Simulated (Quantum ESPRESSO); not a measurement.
## Worked example: self-consistent single point of CdO (Fm-3m, 2 atoms in the cell) in Quantum ESPRESSO

Method: PBEsol, PseudoDojo standard norm-conserving (PBESOL) pseudopotentials (plane waves; Quantum ESPRESSO).

The input file:

```fortran
&CONTROL
  calculation = 'scf'
  prefix = 'run'
  outdir = './out'
  pseudo_dir = './'
  tprnfor = .true.
  tstress = .true.
/
&SYSTEM
  ibrav = 0
  celldm(1) = 6.2535464716
  nat = 2
  ntyp = 2
  ecutwfc = 105
  occupations = 'smearing'
  smearing = 'marzari-vanderbilt'
  degauss = 0.0036749
/
&ELECTRONS
  conv_thr = 1.0d-9
  mixing_beta = 0.4
/
ATOMIC_SPECIES
Cd   112.4140  Cd.upf
O     15.9990  O.upf
ATOMIC_POSITIONS {angstrom}
Cd    0.0000000000    0.0000000000    0.0000000000
O     2.3399820000    2.3399820000    2.3399820000
K_POINTS {automatic}
8 8 8  0 0 0
CELL_PARAMETERS {alat}
   0.0000000000     0.7071067812     0.7071067812
   0.7071067812     0.0000000000     0.7071067812
   0.7071067812     0.7071067812     0.0000000000
```

Output (repeated stretches shortened):

```
     Message from routine setup:
     using ibrav=0 with symmetry is DISCOURAGED, use correct ibrav instead
     G-vector sticks info
     --------------------
     sticks:   dense  smooth     PW     G-vecs:    dense   smooth      PW
     Sum        1135    1135    337                25125    25125    4015

     bravais-lattice index     =            0
     lattice parameter (alat)  =       6.2535  a.u.
     unit-cell volume          =     172.9275 (a.u.)^3
     number of atoms/cell      =            2
     number of atomic types    =            2
     number of electrons       =        26.00
     number of Kohn-Sham states=           17
     kinetic-energy cutoff     =     105.0000  Ry
     charge density cutoff     =     420.0000  Ry
     scf convergence threshold =      1.0E-09
     mixing beta               =       0.4000
     number of iterations used =            8  plain     mixing
     Exchange-correlation= PBESOL
                           (   1   4  10   8   0   0   0)

     crystal axes: (cart. coord. in units of alat)
               a(1) = (   0.000000   0.707107   0.707107 )
               a(2) = (   0.707107   0.000000   0.707107 )
               a(3) = (   0.707107   0.707107   0.000000 )

     reciprocal axes: (cart. coord. in units 2 pi/alat)
               b(1) = ( -0.707107  0.707107  0.707107 )
               b(2) = (  0.707107 -0.707107  0.707107 )
               b(3) = (  0.707107  0.707107 -0.707107 )

     ./Cd.upf
     Pseudo is Norm-conserving + core correction, Zval = 20.0
     Using radial grid of 1368 points,  6 beta functions with:

     ./O.upf
     Pseudo is Norm-conserving + core correction, Zval =  6.0
     Using radial grid of  936 points,  5 beta functions with:

     atomic species   valence    mass     pseudopotential
     Cd               20.00   112.41400     Cd( 1.00)
     O                 6.00    15.99900     O ( 1.00)

     48 Sym. Ops., with inversion, found

   Cartesian axes

     site n.     atom                  positions (alat units)
         1        Cd     tau(   1) = (   0.0000000   0.0000000   0.0000000  )
         2        O      tau(   2) = (   0.7071068   0.7071068   0.7071068  )

     number of k points=    29  Marzari-Vanderbilt smearing, width (Ry)=  0.0037
                       cart. coord. in units 2pi/alat
        k(    1) = (   0.0000000   0.0000000   0.0000000), wk =   0.0039062
        k(    2) = (   0.0883883   0.0883883  -0.0883883), wk =   0.0312500
        k(    3) = (   0.1767767   0.1767767  -0.1767767), wk =   0.0312500
   [... 26 lines left out ...]

     Dense  grid:    25125 G-vectors     FFT dimensions: (  45,  45,  45)

     Initial potential from superposition of free atoms

     starting charge      25.9998, renormalised to      26.0000

     Self-consistent Calculation

     iteration #  1     ecut=   105.00 Ry     beta= 0.40
     Davidson diagonalization with overlap
     ethr =  1.00E-02,  avg # of iterations =  3.5

     total energy              =    -383.24945257 Ry
     estimated scf accuracy    <       0.44781446 Ry

     iteration #  2     ecut=   105.00 Ry     beta= 0.40
     Davidson diagonalization with overlap
     ethr =  1.72E-03,  avg # of iterations =  2.1

     total energy              =    -383.36957033 Ry
     estimated scf accuracy    <       0.06799687 Ry

     iteration #  3     ecut=   105.00 Ry     beta= 0.40
     Davidson diagonalization with overlap
     ethr =  2.62E-04,  avg # of iterations =  2.0

     total energy              =    -383.37816231 Ry
     estimated scf accuracy    <       0.00491679 Ry

   [... 6 blocks of this kind left out ...]

     iteration # 10     ecut=   105.00 Ry     beta= 0.40
     Davidson diagonalization with overlap
     ethr =  1.42E-10,  avg # of iterations =  2.1

     total energy              =    -383.37869471 Ry
     estimated scf accuracy    <          1.2E-09 Ry

     iteration # 11     ecut=   105.00 Ry     beta= 0.40
     Davidson diagonalization with overlap
     ethr =  4.75E-12,  avg # of iterations =  2.7

     End of self-consistent calculation

          k = 0.0000 0.0000 0.0000 (  3143 PWs)   bands (ev):

   -87.4152 -48.5279 -48.5279 -48.5279  -4.4676   6.2258   6.2258   6.2258
     6.5368   6.5368  11.4692  11.4692  11.4692  12.4306  27.3362  29.8855
    29.8856

          k = 0.0884 0.0884-0.0884 (  3143 PWs)   bands (ev):

   -87.4151 -48.5306 -48.5283 -48.5283  -4.3553   6.1524   6.2351   6.2351
     6.4437   6.4437  10.3260  11.6968  11.6968  13.8064  25.7819  28.7008
    28.7008

   [... 27 blocks of this kind left out ...]

     the Fermi energy is    12.9179 ev

!    total energy              =    -383.37869471 Ry
     estimated scf accuracy    <          2.2E-10 Ry
     smearing contrib. (-TS)   =       0.00004655 Ry
     internal energy E=F+TS    =    -383.37874126 Ry

     The total energy is F=E-TS. E is the sum of the following terms:
     one-electron contribution =    -168.70205008 Ry
     hartree contribution      =      97.34100454 Ry
     xc contribution           =     -56.41230926 Ry
     ewald contribution        =    -255.60538646 Ry

     convergence has been achieved in  11 iterations

     Forces acting on atoms (cartesian axes, Ry/au):

     atom    1 type  1   force =     0.00000000   -0.00000000   -0.00000000
     atom    2 type  2   force =    -0.00000000    0.00000000    0.00000000

     Total force =     0.000000     Total SCF correction =     0.000000

          total   stress  (Ry/bohr**3)                   (kbar)     P=       10.45
   0.00007101  -0.00000000  -0.00000000           10.45       -0.00       -0.00
  -0.00000000   0.00007101  -0.00000000           -0.00       10.45       -0.00
  -0.00000000  -0.00000000   0.00007101           -0.00       -0.00       10.45

   JOB DONE.
```

The run converged in 11 iterations.

The starting cell comes from a database of computed structures (which also holds hypothetical and non-ambient phases and stackings), without a prior relaxation at this level. Its lattice was rescaled by a random factor within 2.5 % of one. The run gives no clean gap (levels at the Fermi energy touch, overlap or are partly filled at this smearing), which alone does not show that the compound is a metal.
